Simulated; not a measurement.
Cubic perovskite BaZrO3 was calculated with PBE (PAW).

Run with plane-wave cutoff 520 eV, 8×8×8 k mesh, Fermi–Dirac smearing 0.01 eV, scalar-relativistic PAW data made under PBE.

Response to compression and expansion:

| V (Å³/atom) | P (GPa) | direct gap at Γ (eV) | smallest gap on the k mesh (eV) |
|---|---|---|---|
| 14.201 | 10.61 | 3.470 | 3.323 |
| 14.503 | 6.69 | 3.452 | 3.275 |
| 14.805 | 3.16 | 3.430 | 3.228 |
| 15.107 | 0.00 | 3.405 | 3.180 |
| 15.409 | -2.83 | 3.377 | 3.132 |
| 15.711 | -5.38 | 3.346 | 3.085 |
| 16.013 | -7.66 | 3.313 | 3.037 |

The fundamental gap (3.18 eV at the equilibrium volume, with added k points) lies elsewhere than Γ–Γ.

Measured, for comparison: band gap 5.3 eV (temperature not stated, not corrected to a static lattice, first of three measured values (5.3, 4.86, 4.8); as tabulated in Lindman et al. (2015), arXiv:1503.06612).

Note: the cubic symmetry was held at every volume, so the cell can be a saddle point above a distorted one.

Spin–orbit coupling is not included.
